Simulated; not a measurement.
## InP (R3m): band-edge transport data

Given:

```xyz
2
Lattice="0.0438 2.9424 2.9424 2.9424 0.0438 2.9424 2.9424 2.9424 0.0438" Properties=species:S:1:pos:R:3 pbc="T T T"
In     0.0078     0.0078     0.0078
P      1.4744     1.4744     1.4744
```

All values below come from PBE with spin-orbit coupling, rigid bands (plane waves, PAW). Condition of this run: biaxial stress in (111) of 2 GPa (compression positive) (the target of the relaxation). Geometry: cell and atoms relaxed with PBEsol, then loaded as said.

```json
{
  "band_gap": "0.68 eV",
  "electron conductivity mass (300 K, dilute)": "0.071 mₑ",
  "hole conductivity mass (300 K, dilute)": "0.47 mₑ",
  "effective density of states N_c (300 K)": "4.2e17 cm⁻³",
  "effective density of states N_v (300 K)": "1.2e19 cm⁻³",
  "density_of_states_mass_electrons": "0.066 mₑ",
  "density_of_states_mass_holes": "0.60 mₑ",
  "Seebeck coefficient, n-type 1e19 cm⁻³, 300 K": "-50 μV/K",
  "Seebeck coefficient, p-type 1e19 cm⁻³, 300 K": "288 μV/K"
}
```

Rigid bands; masses and Seebeck coefficients take one relaxation time τ for all states and one kind of carrier; polarons and phonon drag are left out. Geometry: cell and atoms relaxed with PBEsol.
